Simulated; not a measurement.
## ZnSe under load (space group Imm2): band-edge transport data

Consider the following.

```
CELL_PARAMETERS angstrom
     -0.01672     2.81589     2.85217
      2.81589    -0.01672     2.85217
      2.79917     2.79917     0.00000
ATOMIC_POSITIONS crystal
  Zn 0.00102 0.00102 0.99898
  Se 0.74898 0.74898 0.75102
```

Calculation: r2SCAN with spin-orbit coupling, rigid bands (plane waves, PAW). Condition of this run: uniaxial stress along [110] of 1 GPa (compression positive) (the target of the relaxation). How the cell was made: cell and atoms relaxed with r2SCAN, then loaded as said.

| Item | Result |
|---|---|
| band gap | 1.74 eV |
| electron conductivity mass (300 K, dilute) | 0.134 mₑ |
| hole conductivity mass (300 K, dilute) | 0.55 (x), 0.55 (y), 0.73 (z) mₑ |
| effective density of states N_c (300 K) | 1.2e18 cm⁻³ |
| effective density of states N_v (300 K) | 1.3e19 cm⁻³ |
| density-of-states mass, electrons | 0.129 mₑ |
| density-of-states mass, holes | 0.63 mₑ |
| Seebeck coefficient, n-type 1e19 cm⁻³, 300 K | -82 μV/K |
| Seebeck coefficient, p-type 1e19 cm⁻³, 300 K | 283 μV/K |

Rigid bands; masses and Seebeck coefficients take one relaxation time τ for all states and one kind of carrier; polarons and phonon drag are left out. The hole masses are for transport along the cubic axes x, y and z. Equal values along x and y don't make the xy plane isotropic: the load gives the hole conductivity a large xy term, and holes are lighter along the stress axis [110] than perpendicular to it in that plane.
